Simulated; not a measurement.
Take MoS2 in the 2H-MoS2 type structure (space group P6_3/mmc, No. 194; layered, stacked along the Cartesian z axis) as the base.

```
MoS2
1.0
    3.17300     0.00000     0.00000
   -1.58650     2.74790     0.00000
    0.00000     0.00000    12.43657
Mo S
2 4
Direct
  0.33333   0.66667   0.25000
  0.66667   0.33333   0.75000
  0.33333   0.66667   0.62491
  0.66667   0.33333   0.12491
  0.66667   0.33333   0.37509
  0.33333   0.66667   0.87509
```

The other end (x = 1) is MoSe$_{2}$ (space group P6_3/mmc, No. 194; layered, stacked along the Cartesian z axis): 20.64 Å³/atom, gap 0.98 eV.

All numbers come from r2SCAN+rVV10 (PAW, no spin-orbit coupling).

Before the change:

Band gap: 1.01 eV

Modification: a fraction x = 0.75 of the S sites is given to Se, ordered in a cell of 12 atoms (starting symmetry P2/m) and fully relaxed.

Tabulated Pauling electronegativity and covalent radius: S 2.58, 1.05 Å; Se 2.55, 1.20 Å.

Starting cell:

```
CELL_PARAMETERS angstrom
     -3.28211     0.00000     0.00000
      0.00000    -5.68479     0.00000
      0.00000     0.00000    12.86424
ATOMIC_POSITIONS crystal
  Mo 0.00000 0.66667 0.25000
  Mo 0.50000 0.16667 0.25000
  Mo 0.50000 0.83333 0.75000
  Mo 0.00000 0.33333 0.75000
  S  0.00000 0.66667 0.62491
  Se 0.50000 0.16667 0.62491
  Se 0.50000 0.83333 0.12491
  Se 0.00000 0.33333 0.12491
  Se 0.50000 0.83333 0.37509
  S  0.00000 0.33333 0.37509
  Se 0.00000 0.66667 0.87509
  Se 0.50000 0.16667 0.87509
```

Problem. What does the calculation give for the band gap after the change?

Solution. The band gap shrinks by 0.096 eV, from 1.01 eV to 0.92 eV.

Problem. Predict the new gap character.

Solution. The gap character (in this cell's own zone, which can be folded) comes out as indirect, Γ → Γ–Z (75 % along). Z here lies in the plane of the layers, along the cell's short axis, not along the stacking direction.

Problem. Predict the new mean first-shell distances.

Solution. The mean first-shell distances amounts to S–Mo 2.407 Å (end compound 2.403 Å), Se–Mo 2.526 Å (end compound 2.528 Å).

These are small ordered cells, not random alloys; other orderings at the same x differ. Stability against distortions was not tested. k-point labels follow each cell's own Brillouin zone.
